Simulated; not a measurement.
By hand: formation energy of the neutral Si_Al in AlN (wurtzite, P6₃mc)

We look at the formation energy of the neutral Si_Al in AlN (wurtzite, P6₃mc). Reaction: Si (diamond) + 48 AlN (wurtzite) → cell A + Al (fcc).

A: a supercell of 96 sites of AlN (wurtzite, P6₃mc) with Si on an Al site (4 N at 1.79 Å); partly filled levels with PBE (Si brings one electron more than Al, which as a shallow donor it gives to the states at the conduction band's edge); an odd number of electrons; spin state with PBE: no moments.

Method: PAW, neutral cells at 0 K with nuclei at rest, on structures from PBE. The program runs with its default PAW set. Other levels take these structures. The lattices are those relaxed with PBE, so at other levels the solids can be strained. Larger cells are relaxed from a start prepared with the learned potential CHGNet, on a coarser mesh till forces fall under 0.03 eV/Å, which some starts already meet. A dispersion term (D3(BJ), or D4 for r2SCAN) was computed beside these levels and is taken off wherever the name lacks it. The PAW files were made for PBE and serve at the other functionals too. Space groups of crystals are read within 0.01 Å. Mesh and cell size may move defect energies by 0.1 eV or more. The value holds for the reservoirs listed; other chemical potentials shift it.

Total energies of the cells in eV, at zero smearing width. They compare only within one column; the weights balance every element.

| cell | atoms | weight | r2SCAN |
|---|---|---|---|
| A: AlN:Si_Al | 96 | +1 | -44661.92334 |
| Al (fcc) | 1 | +1 | -540.40590 |
| Si (diamond) | 2 | −1/2 | -1278.13039 |
| AlN (wurtzite) | 96 | −1 | -44566.94929 |

r2SCAN: (-44661.92334) + (-540.40590) − 1/2 × (-1278.13039) − (-44566.94929) = 3.685 eV.

What follows from the r2SCAN value: The value above is the Al-rich limit, with Al (fcc) as reservoir. The host forms with -1.63 eV/atom at this level, so before it gives way to its other element Δμ(Al) can go down to -1.63 × 2 = -3.26 eV (with Si held at Si (diamond), Si₃N₄ forms well before that end, so the limit below is a formal bound that can't be reached). The defect releases 1 Al, so the formal Al-poor limit is 3.69 + 1 × (-3.26) = 0.43 eV.

With the reservoirs of the reaction as written, and without entropy terms or charged states, the share of sites that hold the defect in equilibrium is exp(−3.69 eV/k_BT) = 2.5×10^-19 at 1000 K.
